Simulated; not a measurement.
## MnSi, response to strain

Take MnSi (space group P2_13, No. 198; a = 4.5566 Å; ferromagnetic) as the base. Axes: x, y, z lie along the cube axes.

Strains are applied to the cell and any free atomic positions relax; under biaxial strain the out-of-plane vector relaxes too.

Calculations: r2SCAN, PAW, 500 eV (no spin-orbit coupling).

Notes on the quantities. pressure: mean of the normal stresses, compression positive.

```csv
case,space group,largest site moment,volume per atom,pressure
base,P2_13 (No. 198),2.19 μB,11.83 Å³,0.0 GPa
"biaxial strain +1.90 %, plane normal [001], relaxed out of plane",P2_12_12_1 (No. 19),2.24 μB,12.15 Å³,-4.6 GPa
isotropic strain −0.35 %,P2_13 (No. 198),2.17 μB,11.70 Å³,2.0 GPa
uniaxial strain ε_xx = +1.10 %,P2_12_12_1 (No. 19),2.21 μB,11.96 Å³,-2.0 GPa
uniaxial strain ε_zz = +0.24 %,P2_12_12_1 (No. 19),2.19 μB,11.85 Å³,-0.4 GPa
```

The magnetic state is the one reached from the starting moments; the real material's order can differ, and small cells can't hold many antiferromagnetic ones. Without a gap, meshes like the base's 10×10×10 leave anisotropic stresses uncertain by several tenths of a GPa, and small strain energies with them. No phonon test of stability was made.
